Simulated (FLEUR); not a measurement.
FLEUR run on MnS (Fm-3m, 2 atoms in the cell): self-consistent single point.

Method: PBE, all-electron FLAPW (FLEUR), scalar-relativistic valence.

The change in words: lattice scaled by 0.98. Reference geometry:
```yaml
crystal:
  lattice:
    - [0.00000, 2.48025, 2.48025]
    - [2.48025, 0.00000, 2.48025]
    - [2.48025, 2.48025, 0.00000]
  atoms:
    - { symbol: S, position: [0.00000, 0.00000, 0.00000] }
    - { symbol: Mn, position: [0.50000, 0.50000, 0.50000], spin: 4.0 }
```
(The spins are starting values, not results.)

Reference input (self-consistent single point, DFT, PBE, all-electron FLAPW (FLEUR), scalar-relativistic valence): Kmax = 4.6 1/bohr; GmaxXC = 18.4 1/bohr; xcFunctional = pbe; jspins = 2; l_soc = F; mode = gauss; fermiSmearingEnergy = 0.00734986 Htr; mesh (inpgen div1-3) = 9 9 9; inpgen gamma flag = false; Gmax = 18.4 1/bohr; numbands = 0; maxIterBroyd = 25. This run's input differs from it in these lines:

```diff
@@ -3,5 +3,5 @@
 &input film=f /
--0.0000000000 4.6869932206 4.6869932206
-4.6869932206 0.0000000000 4.6869932206
-4.6869932206 4.6869932206 0.0000000000
+-0.0000000000 4.5932533562 4.5932533562
+4.5932533562 -0.0000000000 4.5932533562
+4.5932533562 4.5932533562 -0.0000000000
 1.0
@@ -43,5 +43,5 @@
          <bravaisMatrix>
-            <row-1>    0.0000000000000000     4.6869932205999998     4.6869932205999998</row-1>
-            <row-2>    4.6869932205999998     0.0000000000000000     4.6869932205999998</row-2>
-            <row-3>    4.6869932205999998     4.6869932205999998     0.0000000000000000</row-3>
+            <row-1>    0.0000000000000000     4.5932533562000000     4.5932533562000000</row-1>
+            <row-2>    4.5932533562000000     0.0000000000000000     4.5932533562000000</row-2>
+            <row-3>    4.5932533562000000     4.5932533562000000     0.0000000000000000</row-3>
          </bravaisMatrix>
```

The program printed (abridged):

```
 Iteration:     1   Distance:       7.97968492 me/bohr^3
 Iteration:     2   Distance:       7.49414952 me/bohr^3
 Iteration:     3   Distance:       3.65068567 me/bohr^3
 Iteration:     4   Distance:       1.97926333 me/bohr^3
 Iteration:     5   Distance:       1.97983273 me/bohr^3
   [... 9 lines left out ...]
 Iteration:    15   Distance:       0.00007391 me/bohr^3
 Iteration:    16   Distance:       0.00012105 me/bohr^3
 Iteration:    17   Distance:       0.00001473 me/bohr^3
 Iteration:    18   Distance:       0.00000417 me/bohr^3
 Run finished successfully
 Stop message:
   Structural relaxation: Done

[file out, last iteration]
             iter=     19
[...]
          total density-effective poten   -2.4656772628E+03
          total charge density-energy d   -7.8093360071E+01
 Updated energy parameters for spin:           1
 Updated energy parameters for spin:           2
[...]
 fermi energy and band-weighting factors:
    0.815934

[...]
FERMIE:
          first approx. to ef    (T=0)  :   0.404380 htr   (energy of the highest occ. eigenvalue)
          number of occ. states  (T=0)  :        746
          first approx. to seigv (T=0)  : -10.641870 htr
          sum of weights of occ. states :  21.012346
          sum of semicore charge        :   0.000000 e
          fermi energy=   0.40324 har   work function= -10.97272 ev
   [... lines left out ...]
          total moment                 =     3.93579
 Direct bandgap for spin            1 :    3.1353194136214679E-002  Htr
 Direct bandgap for spin            2 :    6.4247567190877097E-003  Htr
 ---->    free energy=                     -1557.8838663866 htr
   [... lines left out ...]
 ***** TOTAL FORCES ON ATOMS *****
 TOTAL FORCE FOR ATOM TYPE=  1  X=  0.000   Y=  0.000   Z=  0.000
                       FX_TOT= 0.000000 FY_TOT= 0.000000 FZ_TOT= 0.000000
 TOTAL FORCE FOR ATOM TYPE=  2  X=  4.593   Y=  4.593   Z=  4.593
                       FX_TOT= 0.000000 FY_TOT= 0.000000 FZ_TOT= 0.000000
 Structural relaxation: Done
```

The run converged in 18 iterations. FLEUR gives forces in its relaxation mode, with a further iteration, so its stop message speaks of a relaxation. Against the reference run the total energy rises by 39.1 meV/atom and the size of the net moment goes from 2.08 to 1.97 μB/atom.

The starting cell was generated: these elements placed on a structure prototype, without a prior relaxation; it need not be a known phase or ordering of this composition. Its lattice was rescaled by a random factor within 2.5 % of one. For this run, on top of that: lattice scaled by 0.98. With one magnetic atom in the cell only a parallel order is possible. Values depend on the basis (sphere radii, cutoffs, local orbitals), which need not be converged. The log's line on a gap gives a spacing of levels on this mesh, which the program prints for metals too.

Cost on one core of a shared machine: roughly 90 s.
